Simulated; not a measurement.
A 32-atom cell of (Zn,Cd)Se started in the zinc blende structure, site fractions Zn 0.625, Cd 0.375, short-range order -0.07 among the nearest mixed sites (0 is random, a negative value favours unlike neighbours), space group C2 at the end. The mixed sublattice has 16 sites.

The mixing enthalpy is taken against the end members in the zinc blende type (which need not be the stable form of CdSe), relaxed in the same cell and mesh.

Computed with PBE (plane waves to 420 eV, PAW). Scalar-relativistic, without spin–orbit coupling; PBE gaps are too small against experiment. Its k-point mesh 3×3×3, Fermi–Dirac width 0.01 eV.

| cell | energy at zero smearing (eV) | PBE gap (eV) |
|---|---|---|
| ZnSe | -140632.587 | 1.151 |
| CdSe | -219596.740 | 0.495 |
| Cd3Zn5Se8 | -170243.775 | 0.812 |

Work out the mixing enthalpy per mixed site and the interaction parameter Ω of a regular solution, and the gap bowing b.

With x = 6/16 of the second end member, ΔH = [-170243.775 − 10/16 × (-140632.587) − 6/16 × (-219596.740)] / 16 = 23.1 meV against the separate end members. Ω = ΔH / x(1 − x) = 99 meV. b = [10/16 × 1.151 + 6/16 × 0.495 − 0.812] / x(1 − x) = 0.40 eV, from this one cell.
